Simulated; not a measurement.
# Li2Se: energy against strain

Li2Se (antifluorite, Fm-3m, 17.508 Å³/atom at rest, cube axes along x, y and z) under a strain ε along a cube axis (axis z), the other axes held. PBEsol in a plane-wave DFT program (PAW, default set), 420 eV, 10×10×10 Γ-centred mesh, Fermi-Dirac smearing 0.05 eV; ions are relaxed within the symmetry of each cell.

Here s stands for strain and y for E less E0.

```
strain (%)  E less E0 (meV/atom)
----------  --------------------
-1.50                       0.86
-1.00                       0.38
-0.50                       0.10
0.00                        0.00
0.50                        0.09
1.00                        0.37
1.50                        0.82
3.00                           ?
```

Task: Using a parabola, estimate the missing y at s = 3.00 from the other rows, showing the fit.

Result: Least squares gives y = 0.001 - 0.0107·s + 0.3729·s². Residuals (row less fit): 0.004, -0.005, 0.000, -0.001, 0.001, 0.007, -0.004; standard error 0.005 (degrees of freedom: 4). Twice the quadratic coefficient over the volume, 2 × 0.3729 meV × 10⁴ × 0.1602 / 17.508 Å³, is the elastic constant C11 = 68 ± 0.4 GPa. At the withheld row, y = 0.001 - 0.0107 × 3.0 + 0.3729 × 3.0² = 3.325 meV/atom. The calculation gives 3.26 meV/atom, 0.065 meV/atom below the prediction (2.0 % of the range of y in the table). The row lies outside the fitted rows, so this is an extrapolation. The fitted rows' residuals are about as small as the rounding, but their signs follow the pattern that a missing cubic term leaves.

One order more, fitted to all 13 runs of the series, follows each within 0.01, so the miss is the next term of a smooth law. Rows are the converged runs of the series near zero and its far end; series whose fitted rows scatter by over a few per cent of the range, as at a crossing or softening among them, aren't shown in this form. Most that stay on the fit to the last digits aren't either.
